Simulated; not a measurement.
This concerns the energy of the free Pd sheet (cell A) over Pd (fcc, Fm-3m). Reaction: Pd (fcc) → cell A. A negative value means that the right-hand side lies lower. The value is per atom of the right-hand side.

Cell A: a sheet of composition Pd, 1 atom, square cell of 2.54 Å (6.5 Å²), symmetry P4/mmm, 0.0 Å thick under 16 Å of vacuum, in-plane vectors relaxed; planes from bottom to top: Pd; a model cell; spin state with PBE: no moments, k-point mesh 24×24×1.
```yaml
crystal:
  lattice:
    - [2.54038, 0.00000, 0.00000]
    - [0.00000, 2.54038, 0.00000]
    - [0.00000, 0.00000, 16.00000]
  atoms:
    - { symbol: Pd, position: [0.00000, 0.00000, 0.50000] }
```

Reference: Pd (fcc, Fm-3m), 1 atom in the cell, k-point mesh 26×26×26 on the run's own vectors. Conventional cell: a = b = c = 3.9455 Å, α = β = γ = 90.00°.

All numbers come from an electronic-structure code, plane waves with PAW, its PAW set soft_1, cutoff 420 eV. The structures are at rest with PBE. Neutral cells; Fermi-Dirac smearing of at most 0.10 eV in the solids, energies taken to zero width. A dispersion term (D3(BJ), or D4 for r2SCAN) was computed beside these levels and is taken off wherever the name lacks it. No zero-point or thermal terms. Cell A holds one atom and stayed square as it relaxed; other lattice shapes and buckled larger cells, which may lie lower, weren't tried.

Task: Estimate the value that PBE returns for this input.

Result: 1362 meV/atom, for Pd (fcc) → cell A.
